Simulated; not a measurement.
Start of a relaxation of Ni, three planes-slab on fcc Ir, six planes-slab (a run towards one local minimum of the spacing) (layers strained to one cell; started ferromagnetic):

```yaml
crystal:
  lattice:
    - [2.69386, 0.00000, 0.00000]
    - [-1.34693, 2.33295, 0.00000]
    - [0.00000, 0.00000, 35.48900]
  atoms:
    - { symbol: Ir, position: [0.33333, 0.66667, 0.25360] }
    - { symbol: Ir, position: [0.66667, 0.33333, 0.31618] }
    - { symbol: Ir, position: [0.00000, 0.00000, 0.37876] }
    - { symbol: Ir, position: [0.33333, 0.66667, 0.44134] }
    - { symbol: Ir, position: [0.66667, 0.33333, 0.50392] }
    - { symbol: Ir, position: [0.00000, 0.00000, 0.56650] }
    - { symbol: Ni, position: [0.00000, 0.00000, 0.63370], spin: 0.7 }
    - { symbol: Ni, position: [0.33333, 0.66667, 0.69006], spin: 0.7 }
    - { symbol: Ni, position: [0.66667, 0.33333, 0.74641], spin: 0.7 }
```

These are PBE+D3(BJ) (plane waves to 420 eV, PAW) values and carry that method's errors. No spin–orbit coupling; the geometry lies near a switch of the D3 term's coordination numbers. Its k-point mesh 18×18×1, Fermi–Dirac width 0.05 eV. A dipole correction is on.

Held fixed: the whole cell; x and y of atoms 8, 9 are held; symmetry keeps the lowest Ni plane directly on top of the Ir atoms, not in the hollows where it would normally sit, so only the heights relax; free forces relaxed under 0.012 eV/Å.

Problem. What does it relax into, and how much energy is released?

Solution. The energy falls by 0.087 eV, and the end has space group P3m1, which the start had and the run cannot lower; the largest move of an atom within the cell is 0.208 Å (Ni9).

```yaml
crystal:
  lattice:
    - [2.69386, 0.00000, 0.00000]
    - [-1.34693, 2.33295, 0.00000]
    - [0.00000, 0.00000, 35.48900]
  atoms:
    - { symbol: Ir, position: [0.33333, 0.66667, 0.25526] }
    - { symbol: Ir, position: [0.66667, 0.33333, 0.31712] }
    - { symbol: Ir, position: [0.00000, 0.00000, 0.37960] }
    - { symbol: Ir, position: [0.33333, 0.66667, 0.44245] }
    - { symbol: Ir, position: [0.66667, 0.33333, 0.50550] }
    - { symbol: Ir, position: [0.00000, 0.00000, 0.56728] }
    - { symbol: Ni, position: [0.00000, 0.00000, 0.63477], spin: 0.7 }
    - { symbol: Ni, position: [0.33333, 0.66667, 0.68794], spin: 0.7 }
    - { symbol: Ni, position: [0.66667, 0.33333, 0.74055], spin: 0.7 }
```
